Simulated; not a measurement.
Take MoS2 in the 2H-MoS2 type structure (space group P6_3/mmc, No. 194; a = 3.173 Å, c = 12.437 Å; layered, stacked along the Cartesian z axis) as the base.

The other end (x = 1) is MoSe$_{2}$ (space group P6_3/mmc, No. 194; layered, stacked along the Cartesian z axis): 20.64 Å³/atom, gap 0.98 eV.

The values are results of plane-wave PAW DFT at the r2SCAN+rVV10 level (unnamed code 500 eV), scalar-relativistic without spin-orbit coupling, not measurements.

Se replaces a fraction x of S; each row is one arrangement (x, atoms in the cell, starting space group or random), fully relaxed.

One change was made to it. Results:

| quantity | base | after |
|---|---|---|
| deviation of the volume from the linear (Vegard-type) interpolation | – | -0.2 % |
| valence-band top at Γ (three highest levels, from the VBM) | 0.00, -1.13, -1.36 eV | 0.00, -0.29, -0.41 eV |
| mixing energy | – | +11 meV/atom |
| mean first-shell distances | – | S–Mo 2.421 Å (end compound 2.403 Å), Se–Mo 2.519 Å (end compound 2.528 Å) |

Task: What was done to the base?
A. x(Se) = 0.625, 12 atoms, P3m1
B. x(Se) = 0.25, 12 atoms, Pmm2
C. x(Se) = 0.75, 12 atoms, P2/m

Result: A, x(Se) = 0.625, 12 atoms, P3m1. For comparison, the mixing energy in the other runs: x(Se) = 0.25, 12 atoms, Pmm2 gives +4 meV/atom; x(Se) = 0.75, 12 atoms, P2/m gives +3 meV/atom.

These are small ordered cells, not random alloys; other orderings at the same x differ. Stability against distortions was not tested.
